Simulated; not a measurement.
We consider BaF₂ (Pnma, No. 62, 12 atoms in the cell; start mp-555585; a measured phase of this formula has another space group), described by LDA (PAW).

Numerical settings: plane-wave cutoff 520 eV, 6×8×4 k mesh (along the axes of the cell as run), Fermi–Dirac smearing 0.01 eV, scalar-relativistic PAW data made under PBE.

Cell (relaxed at this level):

BaF₂ has the orthorhombic space group Pnma (No. 62), Pearson symbol oP12. Conventional cell: a = 6.518 Å, b = 3.932 Å, c = 7.760 Å, α = β = γ = 90.00°. Ba on 4c is surrounded by 7 F at 2.537–2.727 Å and 2 F at 2.925 Å. F1 on 4c sees 3 Ba at 2.648–2.727 Å and 2 Ba at 2.925 Å. F2 on 4c has 4 Ba at 2.537–2.581 Å (tetrahedral). (Neighbours: up to the widest gap in distance over summed covalent radii, below 1.35, at either atom; cation-cation and far metal-metal contacts left out.)

Problem. What does this level give for the band gap?

Solution. 
- band gap = 7.04 eV (on the SCF k mesh)

Note: the relaxation could not lower the start's symmetry, so the cell can be a saddle point above a distorted one.

Spin–orbit coupling is not included.

A start named mp-… is a Materials Project structure, which need not be a measured phase.
